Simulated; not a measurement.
Amorphous Ta$_{16}$O$_{40}$H$_{2}$, 58 atoms at 7.31 g/cm³, one PBE-relaxed geometry, zone centre. Methods: PBE, scalar-relativistic without spin-orbit coupling; r2SCAN, scalar-relativistic without spin-orbit coupling; HSE06, scalar-relativistic without spin-orbit coupling. Plane waves to 420 eV (r2SCAN 500 eV); exact exchange is cut at the cell's faces. The usual formal charges leave 2 electrons over, so the level spacing at the Fermi energy parts defect or band states and needn't be the band gap. The spacing changes markedly with the k-mesh, so it is a value of this cell and mesh. The higher rungs were started with moments on some atoms, which died out.

Preparation: random packing, a CHGNet melt and quench, and a DFT relaxation. O atoms were pushed apart under 1.9 Å during the dynamics, to hinder bonds among them. The hot cell was widened where its pressure passed 15 GPa and brought back towards the set density. It is the lowest in DFT energy of 2 quenches. It is a model cell: composition and starting density were chosen by hand, and all elements were melted together. No dispersion term was used. Its density started from a set value of 7.31 and ended at 7.31 g/cm³. The quench (nominally 400 K/ps over its main leg) was far faster than any real one, so the model tends to hold more defects than a real film. Values belong to this one cell and scatter from quench to quench. The volume was held where the preparation left it, at a PBE pressure of 0.6 GPa. Stress components on the final sampling reach 1.9 GPa. On a 2×2×2 Γ-centred mesh force components of up to 0.20 eV/Å stay, since the relaxation ran on the zone centre alone.

The relaxation ran on the zone centre alone. At PBE the level spacing at the Fermi energy is 0.31 eV on a 2×2×2 Γ-centred mesh, and the spacing at the zone centre alone 0.52 eV.

### Question
What zone-centre spacing does r2SCAN give, roughly?

### Answer
0.63 eV (+0.11 eV against PBE).

### Question
What zone-centre spacing does HSE06 give, roughly?

### Answer
1.14 eV (+0.62 eV against PBE).

The highest filled and the lowest empty state spread over these numbers of atoms (participation numbers): PBE: 8.1 and 15.2; r2SCAN: 7.3 and 13.1; HSE06: 6.6 and 13.1.
